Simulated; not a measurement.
Start from ZnS in the wurtzite structure (space group P6_3mc, No. 186; a = 3.845 Å, c = 6.306 Å). Axes: x lies along a and z along c of the hexagonal cell.

It is then changed as follows: compressive biaxial strain of 1.34 % in the plane normal to [001], as in epitaxy on a mismatched substrate; the out-of-plane cell vector and the atoms relax.

Levels (PAW, earlier PAW set): PBE (420 eV, no spin-orbit coupling); PBE+SOC (420 eV, spin-orbit coupling included).

The geometry is relaxed with PBE.

```
Property                                        Value
-------------------------  --------------------------
PBE band gap                                  2.09 eV
PBE valence-band top at Γ        0.00, 0.00, -0.19 eV
PBE electron mass          0.15, 0.19, 0.19 mₑ (at Γ)
```

With PBE+SOC at the same geometry, the band gap falls by 0.02 eV (2.09 eV → 2.07 eV); the valence-band top at Γ (three highest Kramers pairs, from the VBM) changes from 0.00, 0.00, -0.19 eV to 0.00, -0.04, -0.21 eV; the electron mass (principal values) remains 0.15, 0.19, 0.19 mₑ (at Γ).

Single points use the geometry relaxed with PBE. Differences between runs with and without spin-orbit coupling are approximate. Masses are band curvatures over ±0.01 Å⁻¹ around the edge. Whether these cells are dynamically stable was not tested.
